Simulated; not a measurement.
## ScCuO2: energy against strain

ScCuO2 (P6_3/mmc, 12.531 Å³/atom and stress up to 0.01 GPa in the relaxed cell, c along z) under a strain ε along a direction in the basal plane (axis x), the other axes held. PBEsol in a plane-wave DFT program (PAW, default set), 420 eV, 12×12×3 Γ-centred mesh, Fermi-Dirac smearing 0.05 eV; ions are relaxed, or left where forces stay under 0.02 eV/Å, within the symmetry of each cell.

Here s stands for strain and y for E less E0.

| strain (%) | E less E0 (meV/atom) |
|---|---|
| -1.50 | 1.98 |
| -0.75 | 0.48 |
| 0.00 | 0.00 |
| 0.75 | 0.47 |
| 1.50 | 1.86 |
| 3.00 | ? |

### Question
Fit y against s with a parabola, and predict the withheld value at s = 3.00.

### Answer
Least squares gives y = -0.003 - 0.0333·s + 0.8546·s². Residuals (row less fit): 0.010, -0.023, 0.003, 0.017, -0.010; standard error 0.023 (degrees of freedom: 2). Twice the quadratic coefficient over the volume, 2 × 0.8546 meV × 10⁴ × 0.1602 / 12.531 Å³, is the elastic constant C11 = 219 ± 3 GPa (± standard error of the fit, which holds the terms cut off). At the withheld row, y = -0.003 - 0.0333 × 3.00 + 0.8546 × 3.00² = 7.588 meV/atom. The calculation gives 7.29 meV/atom, 0.298 meV/atom below the prediction (4.1 % of the range of y in the table). The row lies outside the fitted rows, so this is an extrapolation. From the scatter of the fitted rows alone, a prediction at this place has a standard error of 0.093 meV/atom, so the miss is 3.2 times that.

A polynomial of degree 3 through the 8 other runs of the series gives 7.29 there, so most of the miss is curvature that the fit leaves out. The start is a measured cell from the literature; how it stands against other phases or cation orders wasn't checked. Rows are the converged runs of the series near zero and its far end, less any whose ions stayed unrelaxed beside relaxed ones; series whose fitted rows scatter by over a few per cent of the range, as at a crossing or softening among them, aren't shown in this form. Most that stay on the fit to the last digits aren't either.
